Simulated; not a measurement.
Step 2 of the relaxation of O vacancy (broken-bond start) in polar orthorhombic HfO2, charge +2: positions (Å) and forces (eV/Å). Method: PBE, PAW (plane waves to 420 eV). 2×2×2 shifted k-points, no spin polarisation. The relaxation began from the geometry relaxed at the charge before, with small random moves. Other starts of this defect can end lower.

```
95
Lattice="10.5877 0.0000 0.0000 0.0000 10.1382 0.0000 0.0000 0.0000 10.2024" Properties=species:S:1:pos:R:3:forces:R:3 pbc="T T T"
Hf     0.0669     1.2576     1.3717   -0.0125   -0.5375    0.8466
Hf     2.4632     1.3599     3.8484    0.2289    0.1218   -0.0336
Hf     2.9233     3.8239     1.4015    0.0939    0.2601    0.1746
Hf     5.1266     3.7150     3.8780    0.2857    0.0435    0.2060
O      0.7179     0.3380     3.1323   -0.2986    0.0611   -0.0727
O      1.4119     2.7361     2.4549   -0.1010   -0.1306   -0.6382
O      1.8877     0.4449     0.5462   -0.3881    0.7233   -0.1522
O      3.3691     4.7514     3.1660    0.1892   -0.0804    0.0050
O      3.7211     2.4127     0.0264   -0.2960    0.1325   -0.0394
O      4.0784     2.3488     2.5975    0.1297    0.1193    0.0491
O      4.6035     4.7511     0.5963    0.1686   -0.0317   -0.0365
Hf     0.1446     1.3368     6.3981    0.0547    0.0183    0.3674
Hf     2.5294     1.2645     8.8967    0.0828   -0.2040   -0.0313
Hf     2.8291     3.7251     6.4125   -0.1504    0.1672    0.3795
Hf     5.1155     3.7232     8.9455   -0.1974    0.0201    0.1978
O      0.7019     0.3467     8.2204    0.0907   -0.1177    0.1124
O      1.2113     2.7299     5.1429   -0.0192    0.0477   -0.0820
O      1.3964     2.7491     7.8499    0.1294    0.0886    0.3964
O      1.9242     0.3599     5.6834    0.0532    0.0151   -0.0187
O      3.3644     4.7113     8.2437   -0.0443    0.2804   -0.1557
O      3.8477     2.3530     5.1355    0.0426   -0.0608   -0.0949
O      4.0702     2.3347     7.6747   -0.0245   -0.1651    0.0578
O      4.5644     4.7271     5.6911   -0.0171   -0.0878    0.0191
Hf     0.1554     6.4327     1.3198    0.1136   -0.2084   -0.1730
Hf     2.4608     6.4404     3.8816   -0.1847    0.1722   -0.0229
Hf     2.8104     8.8060     1.3098    0.0055   -0.0543   -0.0774
Hf     5.1115     8.7895     3.8694   -0.0407    0.0164    0.0070
O      0.7159     5.4109     3.1201    0.0447   -0.0087    0.0975
O      1.2091     7.8040     0.0440    0.0747   -0.0540    0.0327
O      1.4280     7.7962     2.5756   -0.0750   -0.0175    0.0898
O      1.8894     5.3434     0.5236    0.1002   -0.3444    0.0272
O      3.3471     9.8099     3.1213   -0.0432    0.0748    0.0515
O      3.8405     7.4203     0.0440    0.0514    0.0637    0.0305
O      4.0644     7.4332     2.5774   -0.0387    0.0671    0.0102
O      4.5556     9.8209     0.5733   -0.1142    0.0113   -0.1342
Hf     0.1624     6.4237     6.4055    0.1007    0.0953   -0.0326
Hf     2.4660     6.4317     8.9432    0.2307   -0.1643    0.0767
Hf     2.8053     8.7908     6.3922   -0.0263   -0.2125   -0.0634
Hf     5.1255     8.7824     8.9651    0.0765   -0.2837    0.0027
O      0.7187     5.4287     8.2255   -0.2954   -0.0134   -0.1391
O      1.2039     7.8018     5.1385    0.0540   -0.0244   -0.0790
O      1.4200     7.8013     7.6881   -0.0518    0.0669   -0.1023
O      1.9253     5.4115     5.6921   -0.0296    0.0771   -0.0846
O      3.3511     9.7577     8.2308    0.1335    0.0001   -0.1806
O      3.8537     7.4164     5.1359   -0.0044    0.0385   -0.0118
O      4.0680     7.4213     7.6900    0.0413   -0.0596   -0.0562
O      4.5648     9.7965     5.6870    0.0081    0.0284   -0.0402
Hf     5.4715     1.3348     1.3375   -0.0673    0.0916   -0.0791
Hf     7.7532     1.3516     3.8705    0.0687   -0.0456    0.0669
Hf     8.0945     3.7187     1.3313    0.2139    0.0467   -0.2051
Hf    10.3931     3.7329     3.8653    0.1286    0.1697   -0.1191
O      6.0014     0.3460     3.1307   -0.0039   -0.0560    0.0010
O      6.4895     2.7150     0.0451    0.0105   -0.0438   -0.0253
O      6.7220     2.7241     2.5906   -0.0090   -0.0015    0.1025
O      7.2282     0.3461     0.5860   -0.0064    0.0271    0.0298
O      8.6529     4.7347     3.1191   -0.0511    0.0534    0.0398
O      9.2404     2.3163     0.0271    0.4146    0.0364   -0.0429
O      9.3580     2.3643     2.5859   -0.1034   -0.2311    0.2076
O      9.9295     4.6457     0.5775    0.0456    0.0863   -0.0952
Hf     5.4597     1.3517     6.4078    0.0444   -0.0918   -0.0874
Hf     7.7451     1.3447     8.9530    0.1492   -0.1380    0.1053
Hf     8.1023     3.7177     6.4057   -0.2930   -0.2237   -0.3223
Hf    10.3240     3.7888     8.8939   -0.6278    0.5445   -0.0834
O      5.9919     0.3406     8.2346    0.0171    0.0472   -0.0167
O      6.5038     2.7267     5.1408    0.0417   -0.0111    0.0254
O      6.7144     2.7249     7.6934   -0.0395    0.0588   -0.0569
O      7.2192     0.3415     5.6852   -0.0266    0.0560   -0.0693
O      8.6345     4.7247     8.2398    0.3297   -0.1376   -0.1066
O      9.1493     2.3483     5.1329   -0.0360    0.0276   -0.0102
O      9.3480     2.3470     7.6859   -0.1074    0.0815   -0.2061
O      9.8605     4.7320     5.6819   -0.0334   -0.0572    0.0541
Hf     5.4764     6.4372     1.3256   -0.0123    0.0588    0.0260
Hf     7.7558     6.4258     3.8759    0.0276   -0.1328   -0.0564
Hf     8.0871     8.7781     1.3230    0.1328   -0.0649   -0.1661
Hf    10.4002     8.7850     3.8646   -0.0989   -0.2911    0.1226
O      5.9995     5.4168     3.1400   -0.0051   -0.0111   -0.0110
O      6.5055     7.7989     0.0416    0.0348   -0.0023   -0.0327
O      6.7213     7.7993     2.5961   -0.0433   -0.0070    0.0324
O      7.2449     5.4135     0.5859    0.0735    0.0105    0.0164
O      8.6536     9.8011     3.1226    0.0822    0.1523   -0.0382
O      9.1606     7.3983     0.0458   -0.1001   -0.0479   -0.0653
O      9.3727     7.4159     2.5837   -0.1064    0.0646    0.1375
O      9.8552     9.7832     0.5726   -0.0797   -0.3945    0.0768
Hf     5.4570     6.4276     6.4090   -0.0496   -0.0875    0.1521
Hf     7.7504     6.4305     8.9647   -0.1753    0.2855    0.1495
Hf     8.0925     8.7879     6.4130    0.0494    0.0392    0.0845
Hf    10.3969     8.7610     8.9436    0.1704    0.2384   -0.0125
O      6.0093     5.4070     8.2357    0.0362    0.0580   -0.0123
O      6.4940     7.7933     5.1375    0.0328    0.0308    0.0167
O      6.7116     7.7911     7.6887    0.0010    0.0561    0.0506
O      7.2208     5.4146     5.6891   -0.0194    0.0085   -0.0152
O      8.6502     9.7956     8.2378   -0.0749   -0.0488   -0.0593
O      9.1419     7.4267     5.1396    0.0782    0.0296   -0.0397
O      9.3576     7.4037     7.6903   -0.0731   -0.0895   -0.0399
O      9.8664     9.8049     5.6816   -0.0720   -0.0961   -0.1083
```

The cell's energy here lies 0.39 eV above the relaxed end, reached after 7 steps.
